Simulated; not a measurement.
The parent structure is TiB2 (space group P6/mmm, No. 191; a = 3.017 Å, c = 3.185 Å).

Calculations: PBEsol (PAW; 420 eV plane waves; scalar-relativistic without spin-orbit coupling).

Before the change:

```
Quantity    Value
--------  -------
Pressure  0.0 GPa
Band gap     zero
```

Perturbation: every lattice vector is shortened by 2.33 %; the atoms relax in the strained cell.

Predict the new pressure, energy relative to the base and band gap.

The pressure (mean of the normal stresses, compression positive) goes from zero to 21.7 GPa; the energy goes up by 37 meV/atom; the band gap remains zero.

The mesh was chosen for an insulator and is coarse for the gapless case. Whether these cells are dynamically stable was not tested. All final runs are without spin polarisation.
